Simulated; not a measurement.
```xyz
32
Lattice="-5.3893 5.3893 5.3893 5.3893 -5.3893 5.3893 5.3893 5.3893 -5.3893" Properties=species:S:1:pos:R:3 pbc="T T T"
Zn     5.3880     2.6720    -2.6720
Zn     5.2385    -0.1508     0.1508
Zn     5.2385    -2.5438     2.5438
Zn     2.6959     5.4119    -2.6720
Zn    -0.0013     0.0226    -0.0226
Zn     2.6720     2.6959    -0.0226
Zn     2.8455    -0.1508     2.5438
Zn     5.4119     2.6959     2.7173
Zn     2.6720    -2.7173     5.3906
Zn     0.0226     5.4119     0.0013
Zn     0.0226     2.6720     2.6934
Zn     2.6720     5.3880     2.7173
Zn     0.0226    -0.0013     5.3667
Zn     2.6959     2.6720     5.3667
Zn    -2.7173     5.4119     2.6934
Zn    -2.5438     2.8455     5.5401
S      1.3922    -1.3447     3.9971
S      6.6918     1.3025     1.3447
S      1.3025     4.0393    -1.3922
S     -1.3500     1.3922     4.0868
S      1.3922     1.3025     1.3500
S      4.0420     4.0420     1.3473
S      4.0393     1.3025     3.9971
S     -3.9971     4.0393     4.0868
S     -1.3473     4.0420     1.3473
S      1.3922     6.7815     1.3447
S      1.3025     4.0447     4.0868
S      4.0447    -3.9971     3.9971
S      1.3025     1.3922     6.7393
S      4.0420     4.0420    -4.0420
S      4.0447     1.3025    -1.3025
O      4.0420    -1.3473     1.3473
```

The mixing enthalpy is taken against the end members in the zinc blende type (which need not be the stable form of ZnO), relaxed in the same cell and mesh.

These are PBE (plane waves to 420 eV, PAW) values and carry that method's errors. Scalar-relativistic, without spin–orbit coupling; PBE gaps are too small against experiment. Its k-point mesh 3×3×3, Fermi–Dirac width 0.01 eV.

### Question
Give the composition and order of this alloy cell, and its volume, bond lengths, mixing enthalpy and gap.

### Answer
A 32-atom cell of Zn(S,O) started in the zinc blende structure, site fractions S 0.938, O 0.062, short-range order -0.07 among the nearest mixed sites of the first mixed sublattice (0 is random, a negative value favours unlike neighbours), space group I-43m at the end, an ordered arrangement that its symmetry holds.
- volume per atom: 19.57 Å³
- S–Zn bonds (within 1.22 times the sum of covalent radii): 2.354 Å on average, from 2.337 to 2.377 (60)
- O–Zn bonds (within 1.22 times the sum of covalent radii): 2.072 Å on average, from 2.072 to 2.072 (4)
- mixing enthalpy per site of the mixed sublattice: 34 meV
- departure of the mean lattice parameter from Vegard's line: under 0.15 %, inside the noise of the relaxations
- PBE gap over the mesh and listed points off it: 1.69 eV
